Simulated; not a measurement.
LiF: element substitutions

Base system: LiF in the rock salt structure (space group Fm-3m, No. 225; a = 4.0077 Å).

Each row replaces one element on all its sites; cell and atoms are relaxed.

Levels (PAW): PBEsol (420 eV, spin-orbit coupling left out); HSE06 (420 eV, scalar-relativistic without spin-orbit coupling).

Band gaps by level, all at the geometries relaxed with PBEsol:

```tsv
case	PBEsol	HSE06
base	9.05 eV	11.54 eV
Li → Na	6.20 eV	8.50 eV
Li → H	3.12 eV	5.04 eV
```

Single points use the geometry relaxed with PBEsol. No phonon test of stability was made. As relaxed here, HF is a hypothetical phase, not in the database extracts checked.
